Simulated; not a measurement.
Start of a relaxation of (CdSe)6/(AgCl)6 rock salt (001) superlattice on CdSe (CdSe held in this type, which need not be the stable form):

```xyz
24
Lattice="4.0561 0.0000 0.0000 0.0000 4.0561 0.0000 0.0000 0.0000 33.7216" Properties=species:S:1:pos:R:3 pbc="T T T"
Cd     0.0000     0.0000     0.0000
Se     2.0280     2.0280     0.0000
Cd     2.0280     2.0280     2.8695
Se     0.0000     0.0000     2.8695
Cd     0.0000     0.0000     5.7390
Se     2.0280     2.0280     5.7390
Cd     2.0280     2.0280     8.6086
Se     0.0000     0.0000     8.6086
Cd     0.0000     0.0000    11.4781
Se     2.0280     2.0280    11.4781
Cd     2.0280     2.0280    14.3476
Se     0.0000     0.0000    14.3476
Ag     0.0000     0.0000    17.1577
Cl     2.0280     2.0280    17.1577
Ag     2.0280     2.0280    19.9085
Cl     0.0000     0.0000    19.9085
Ag     0.0000     0.0000    22.6592
Cl     2.0280     2.0280    22.6592
Ag     2.0280     2.0280    25.4100
Cl     0.0000     0.0000    25.4100
Ag     0.0000     0.0000    28.1607
Cl     2.0280     2.0280    28.1607
Ag     2.0280     2.0280    30.9115
Cl     0.0000     0.0000    30.9115
```

Computed with PBE (plane waves to 420 eV, PAW). Scalar-relativistic, without spin–orbit coupling. Its k-point mesh 8×8×1, Fermi–Dirac width 0.01 eV.

Held fixed: cell quantities a, b, angles; free forces relaxed under 0.02 eV/Å.

Question: What does it relax into, and how much energy is released?

Answer: The energy falls by 0.039 eV, and the end has space group P4/nmm, which the start had and the run cannot lower.

```xyz
24
Lattice="4.0561 0.0000 0.0000 0.0000 4.0561 0.0000 0.0000 0.0000 33.5317" Properties=species:S:1:pos:R:3 pbc="T T T"
Cd     0.0000     0.0000     0.0002
Se     2.0280     2.0280    -0.0677
Cd     2.0280     2.0280     2.8024
Se     0.0000     0.0000     2.8364
Cd     0.0000     0.0000     5.7142
Se     2.0280     2.0280     5.6862
Cd     2.0280     2.0280     8.5526
Se     0.0000     0.0000     8.5806
Cd     0.0000     0.0000    11.4644
Se     2.0280     2.0280    11.4304
Cd     2.0280     2.0280    14.2666
Se     0.0000     0.0000    14.3345
Ag     0.0000     0.0000    17.0376
Cl     2.0280     2.0280    17.1309
Ag     2.0280     2.0280    19.8318
Cl     0.0000     0.0000    19.7961
Ag     0.0000     0.0000    22.5217
Cl     2.0280     2.0280    22.5456
Ag     2.0280     2.0280    25.2769
Cl     0.0000     0.0000    25.2529
Ag     0.0000     0.0000    27.9667
Cl     2.0280     2.0280    28.0024
Ag     2.0280     2.0280    30.7609
Cl     0.0000     0.0000    30.6677
```
